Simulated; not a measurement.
KNbO3 with two functionals, pressure 60 GPa

Base system: KNbO3 (space group P4mm, No. 99; a = 3.992 Å, c = 4.229 Å).

(Cell as relaxed with PBE.)

Levels (PAW, earlier PAW set): PBE (420 eV, no spin-orbit coupling); r2SCAN (500 eV, without spin-orbit coupling).

Each level relaxes its own structure.

| base | PBE | r2SCAN |
|---|---|---|
| volume per atom | 13.48 Å³ | 12.99 Å³ |
| lattice parameter a | 3.992 Å | 3.975 Å |
| band gap | 1.60 eV | 2.01 eV |

It is then changed as follows: a hydrostatic pressure of 60 GPa.

| quantity | PBE | r2SCAN |
|---|---|---|
| lattice parameter a | 3.727 Å | 3.718 Å |
| band gap | 1.96 eV | 2.42 eV |
| shift of the gap caused by the change | +0.36 eV | +0.41 eV |

PBE's lattice parameter a lies 0.009 Å above r2SCAN's (0.2 %); PBE's band gap lies 0.46 eV below r2SCAN's; PBE's shift of the gap caused by the change lies 0.05 eV below r2SCAN's. Neither level is exact; r2SCAN is the comparison here, not a measurement.

Load acts through the strain it causes; cell and atoms are relaxed under it. Whether these cells are dynamically stable was not tested. Competing high-pressure phases were not computed. This is not the structure that KNbO3 has at room temperature and ambient pressure.
